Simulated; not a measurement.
Tetragonal perovskite PbTiO₃ was calculated with rVV10 (plane waves, PAW).

Settings: plane-wave cutoff 520 eV, 10×10×8 k mesh (along the axes of the cell as run), Fermi–Dirac smearing 0.01 eV, no spin polarisation, scalar-relativistic PAW data made under PBE.

Properties against volume:

Shape and atoms are relaxed at each volume.

| V (Å³/atom) | P (GPa) | direct gap at Γ (eV) | smallest gap on the k mesh (eV) | c (Å) |
|---|---|---|---|---|
| 13.090 | 1.42 | 3.036 | 1.823 | 4.281 |
| 13.362 | 0.68 | 3.046 | 1.858 | 4.406 |
| 13.635 | 0.00 | 3.050 | 1.890 | 4.531 |
| 13.908 | -0.78 | 3.048 | 1.922 | 4.644 |
| 14.180 | -1.65 | 3.043 | 1.955 | 4.745 |

The fundamental gap (1.89 eV at the equilibrium volume, with added k points) lies elsewhere than Γ–Γ.

Note: the bulk modulus comes from volumes at which shape and atoms were relaxed.

Spin–orbit coupling is not included; with these elements it can move the gap by several tenths of an eV or more.

The program is a quantum-chemistry and plane-wave code.
